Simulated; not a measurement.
# Step by step: formation energy of BN (wurtzite, P6₃mc) from the elements

Subject: the formation energy of BN (wurtzite, P6₃mc) from the elements. Reaction: B (R-3m) + 1/2 N2 (gas) → BN (wurtzite). The sign is products less reactants. The value is per atom of the solid.

BN (wurtzite, P6₃mc), 4 atoms in the cell. Conventional cell: a = b = 2.554 Å, c = 4.224 Å, α = β = 90.00°, γ = 120.00°.

Setting: static, neutral cells (PAW) whose structures rest at the PBE level. The program runs with its PAW set soft_1. A dispersion term (D3(BJ), or D4 for r2SCAN) was computed beside these levels and is taken off wherever the name lacks it.

Total energies of the cells in eV, at zero smearing width. They compare only within one column; the weights balance every element.

```tsv
cell	atoms	weight	PBE
BN (wurtzite)	4	+6	-1084.49141
B (R-3m)	12	−1	-1870.99274
N2 (gas)	2	−6	-768.03289
```

PBE: 6 × (-1084.49141) − (-1870.99274) − 6 × (-768.03289) = -27.758 eV; dividing by 24 atoms gives -1.16 eV/atom.

What follows from the PBE value: A formula unit of BN has 2 atoms, so it forms with -1.1566 × 2 = -2.313 eV, or -223.2 kJ/mol at 96.485 kJ/mol per eV.
